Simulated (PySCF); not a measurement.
PySCF 2.14.0, MP2 (frozen core)/def2-svp: Ga2(mu-Cl)2(Cl)4 ([Cl][Ga]([Cl])[Cl].[Cl][Ga]([Cl])[Cl]), 8 atoms. The geometry is a generated start, not checked to be a minimum at this level.

| Item | Value |
|---|---|
| task | mp2 |
| basis | def2-svp |
| two-electron scheme | exact four-centre integrals |
| frozen core | true |
| mf.init_guess | minao (default) |
| mf.DIIS | CDIIS (default) |
| mf.diis_space | 8 (default) |
| mf.conv_tol | 1e-09 (default) |
| basis functions (reference run) | 172 |

On 4 threads, 1 BLAS thread. Build: conda-forge: OpenMP (GNU), OpenBLAS with its own threads, libcint, Libxc. Single runs; times are not shown.

Values of mol.max_memory tried: 8000 MB, 4000 MB, 2000 MB, 1000 MB, 500 MB, 300 MB, 200 MB.

### Question
How low can the memory setting go, and what changes on the way?

### Answer
It runs down to 200 MB, the lowest tried, with the same result. At 8000 MB: SCF integrals in memory, transformation in memory. From 1000 MB down: direct SCF, transformation through a file.

```
mol.max_memory                                               path  peak memory
--------------  -------------------------------------------------  -----------
8000 MB         SCF integrals in memory, transformation in memory      1.2 GiB
4000 MB         SCF integrals in memory, transformation in memory      1.2 GiB
2000 MB         SCF integrals in memory, transformation in memory      1.2 GiB
1000 MB                 direct SCF, transformation through a file     0.99 GiB
500 MB                  direct SCF, transformation through a file     0.99 GiB
300 MB                  direct SCF, transformation through a file     0.98 GiB
200 MB                  direct SCF, transformation through a file     0.98 GiB
```

Peak memory is the kernel's count for the largest process, libraries included and scratch files not. The peak passes the setting at 1000 MB, 500 MB, 300 MB, 200 MB: it is no hard cap. MP2's transformation through a file may take 2000 MB even at lower settings.
